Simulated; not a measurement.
Input and output of a self-consistent single point for Ge₃N₄ (Fd-3m, 14 atoms in the cell) (unnamed code).

Computed with HSE06, PAW files made with PBE (plane waves; the unnamed code).

```
Ge3N4
1.0
    0.00000     4.18866     4.18866
    4.18866     0.00000     4.18866
    4.18866     4.18866     0.00000
Ge N
6 8
Direct
  0.62500   0.62500   0.62500
  0.12500   0.62500   0.62500
  0.62500   0.62500   0.12500
  0.62500   0.12500   0.62500
  0.00000   0.00000   0.00000
  0.25000   0.25000   0.25000
  0.38316   0.85052   0.38316
  0.86684   0.86684   0.86684
  0.85052   0.38316   0.38316
  0.86684   0.86684   0.39948
  0.38316   0.38316   0.85052
  0.39948   0.86684   0.86684
  0.38316   0.38316   0.38316
  0.86684   0.39948   0.86684
```

Reference input (self-consistent single point, DFT, HSE06, plane waves, PAW files made with PBE): basis.ecutwfc = 30.9 Ry; kpoints.mp_grid.grid = 3 3 3; hamiltonian.xc = hse06; hamiltonian.pseudopotentials = {kind: paw} (the program's default PAW files); scf.occupations.method = fixed. This run's input differs from it in these lines:

Unnamed-code input:
```diff
@@ -22,3 +22,3 @@
 basis:
-  ecutwfc: 30.9 Ry
+  ecutwfc: 35.6 Ry
 kpoints:
```

Output (repeated stretches shortened):

```
   [... inner SCF lines left out ...]
SCF 1 stopped early in 6 iterations: F = -28840.547401 eV  dr2 = 6.07e-5
Functional: x = pbe(κ = 0.804, μ = 0.2195149727645171) + 0.25 (exact − pbe) at short range (hse, ω = 0.20786987370883472 Å⁻¹), c = pbe(β = 0.06672455060314922); HSE06 as pw.x's `hse` composes it (authors' and Libxc's form: `xc: wpbeh`)
Exchange kernel: α = 0.2500, screened, ω = 0.2079 Å⁻¹, Wigner–Seitz truncation, v(0) = 1038.0593 eV·Å³, q-mesh 3×3×3, nearest image of the exchange supercell L = 17.77 Å, pair-density grid 32×32×32, without the augmentation charges, whose exchange [...]
SCF 2 stopped early in 7 iterations: F = -28845.047416 eV  dr2 = 5.10e-6
hybrid outer 1: dexx = +6.429e-2 eV, tail = 2.59e-4 eV
Exchange kernel: α = 0.2500, screened, ω = 0.2079 Å⁻¹, Wigner–Seitz truncation, v(0) = 1038.0593 eV·Å³, q-mesh 3×3×3, nearest image of the exchange supercell L = 17.77 Å, pair-density grid 32×32×32, without the augmentation charges, whose exchange [...]
SCF 3 converged in 5 iterations: F = -28845.047160 eV  dr2 = 2.27e-10
hybrid outer 2: dexx = +2.125e-6 eV, tail = 6.77e-8 eV, Δε = 3.00e-3 eV (about 6.93e-5 eV left of the loop's levels), ΔF = 2.51e-3 eV/Å (tail 5.69e-4)
the search or the solves at the SCF's close seem to have found levels that the self-consistency loop had missed (the run counts 1) …
hybrid SCF converged: 2 outer / 12 inner (+6 warm-up), last move |dexx| = 2.12e-6 eV, tail = 6.77e-8 eV
Stability not checked (fock_operator)
Free energy (F): -28845.047160 eV
Frozen-core exchange: fock
Internal energy: -28845.047160 eV  (E = F + TS)
E sigma→0 (E₀):  -28845.047160 eV
Fermi energy:    10.332565 eV
--- Forces (eV/Å), atoms counted from 1 ---
   [... lines left out ...]
  atom  14  N      0.13709197    -0.13709197     0.13709197
--- Stress (GPa, compression-positive) ---
      -15.369146      -0.000000       0.000000
        0.000000     -15.369146      -0.000000
        0.000000      -0.000000     -15.369146
  P = ⅓ Tr σ = -15.3691 GPa (-153.691 kbar)
  The stress holds the Pulay correction. Without it, at fixed plane waves, as pw.x and ABINIT print it: P = -15.3968 GPa
```

The run converged, with 18 iterations in all over 3 SCF loops. Against the reference run the free energy falls by 1.6 meV/atom, the pressure moves little (-15.35 to -15.37 GPa), the largest force stays at 0.237 eV/Å and the gap on the mesh hardly changes (2.891 to 2.892 eV).

The starting cell comes from a database of computed structures (which also holds hypothetical and non-ambient phases and stackings), without a prior relaxation at this level. Its lattice was rescaled by a random factor within 2.5 % of one. The unnamed code's pressure includes its estimate of the finite-basis (Pulay) stress.

Cost on one core of a shared machine: roughly 50 s.
